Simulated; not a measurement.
The reference is WO$_{2}$ in the rutile structure (space group P4_2/mnm, No. 136).

```
CELL_PARAMETERS angstrom
      4.95494     0.00000     0.00000
      0.00000     4.95494     0.00000
      0.00000     0.00000     2.67096
ATOMIC_POSITIONS crystal
  W  0.00000 0.00000 0.00000
  W  0.50000 0.50000 0.50000
  O  0.78024 0.78024 0.50000
  O  0.21976 0.21976 0.50000
  O  0.71976 0.28024 0.00000
  O  0.28024 0.71976 0.00000
```

Cartesian axes are those of the cell as printed.

Method: plane-wave PAW DFT at the PBEsol level (unnamed code 420 eV), without spin-orbit coupling.

Strains are applied to the cell and any free atomic positions relax; under biaxial strain the out-of-plane vector relaxes too.

One change was made to it. Results:

```tsv
quantity	base	after
pressure (mean of the normal stresses, compression positive)	0.0 GPa	2.4 GPa
volume per atom	10.93 Å³	10.85 Å³
band gap	zero	zero
```

### Question
Which of these changes matches the shifts?
A) tensor shear ε_xz = +1.03 %
B) biaxial strain −1.22 %, plane normal [001], relaxed out of plane
C) isotropic strain −2.84 %
D) biaxial strain −0.51 %, plane normal [001], relaxed out of plane

### Answer
D, biaxial strain −0.51 %, plane normal [001], relaxed out of plane. For comparison, the pressure in the other runs: isotropic strain −2.84 % gives 33.0 GPa; tensor shear ε_xz = +1.03 % gives 0.0 GPa; biaxial strain −1.22 %, plane normal [001], relaxed out of plane gives 5.8 GPa.

Without a gap, meshes like the base's 10×10×17 leave anisotropic stresses uncertain by several tenths of a GPa, and small strain energies with them. Whether these cells are dynamically stable was not tested. No Hubbard U is applied, and correlation can decide whether such a compound is a metal. The base is an idealised rutile cell: WO$_{2}$ is known as a monoclinic distorted rutile (P2_1/c) whose W atoms pair up along the chains, which needs a larger cell than this one. The base started in a different, six-atom P2_1/c cell without such pairs and relaxed to P4_2/mnm at this level. The final runs are not spin-polarised.
